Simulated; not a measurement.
Start of a relaxation of Ga(P,Sb) alloy cell Ga4P3Sb (zinc blende start), prepared with a machine-learned potential:

```
CELL_PARAMETERS angstrom
      0.00000     5.63322     5.63322
      5.65757    -0.00781     5.64104
      5.65757     5.64104    -0.00781
ATOMIC_POSITIONS crystal
  Ga 0.99715 0.00285 0.00285
  Ga 0.99277 0.02717 0.48729
  Ga 0.99277 0.48729 0.02717
  Ga 0.01915 0.48085 0.48085
  Ga 0.49715 0.00285 0.00285
  Ga 0.49277 0.02717 0.48729
  Ga 0.49277 0.48729 0.02717
  Ga 0.51915 0.48085 0.48085
  P  0.12766 0.12234 0.12234
  P  0.12482 0.12132 0.62903
  P  0.12482 0.62903 0.12132
  Sb 0.12085 0.62915 0.62915
  P  0.62766 0.12234 0.12234
  P  0.62483 0.12132 0.62903
  P  0.62483 0.62903 0.12132
  Sb 0.62085 0.62915 0.62915
```

Calculation: PBE (plane waves to 420 eV, PAW). No spin–orbit coupling. Its k-point mesh 4×4×4, Fermi–Dirac width 0.01 eV.

Held fixed: nothing of the cell; free forces relaxed under 0.03 eV/Å.

Q: What does it relax into, and how much energy is released?

A: The energy falls by 0.171 eV, and the end has space group Amm2, which the start had and the run cannot lower.

```
CELL_PARAMETERS angstrom
      0.00000     5.67360     5.67360
      5.69974    -0.00962     5.68323
      5.69974     5.68323    -0.00962
ATOMIC_POSITIONS crystal
  Ga 0.99828 0.00172 0.00172
  Ga 0.99369 0.02007 0.49254
  Ga 0.99369 0.49254 0.02007
  Ga 0.01538 0.48462 0.48462
  Ga 0.49828 0.00172 0.00172
  Ga 0.49369 0.02007 0.49254
  Ga 0.49369 0.49254 0.02007
  Ga 0.51538 0.48462 0.48462
  P  0.12380 0.12620 0.12620
  P  0.12525 0.12480 0.62469
  P  0.12525 0.62469 0.12480
  Sb 0.12464 0.62536 0.62536
  P  0.62380 0.12620 0.12620
  P  0.62525 0.12480 0.62469
  P  0.62525 0.62469 0.12480
  Sb 0.62464 0.62536 0.62536
```
